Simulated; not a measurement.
## PBE against r2SCAN: MgSe, biaxial strain +2.61 %, plane normal [001], relaxed out of plane

Start from MgSe in the rock salt structure (space group Fm-3m, No. 225; a = 5.508 Å). Axes: x, y, z lie along the cube axes.

(Cell as relaxed with PBE.)

Levels (PAW, earlier PAW set): PBE (420 eV, scalar-relativistic without spin-orbit coupling); r2SCAN (500 eV, without spin-orbit coupling).

Each level relaxes its own structure.

```json
[
 {"base": "volume per atom", "PBE": "20.89 Å³", "r2SCAN": "20.50 Å³"},
 {"base": "lattice parameter a", "PBE": "5.508 Å", "r2SCAN": "5.473 Å"},
 {"base": "band gap", "PBE": "1.77 eV", "r2SCAN": "2.48 eV"}
]
```

Modification: tensile biaxial strain of 2.61 % in the plane normal to [001], as in epitaxy on a mismatched substrate; the out-of-plane cell vector and the atoms relax.

```tsv
quantity	PBE	r2SCAN
volume per atom	21.67 Å³	21.26 Å³
energy relative to the base (free energy F)	+10 meV/atom	+11 meV/atom
```

PBE's volume per atom lies 0.41 Å³ above r2SCAN's (1.9 %); PBE's energy relative to the base lies 0.8 meV/atom below r2SCAN's. Neither level is exact; r2SCAN is the comparison here, not a measurement.

Whether these cells are dynamically stable was not tested.
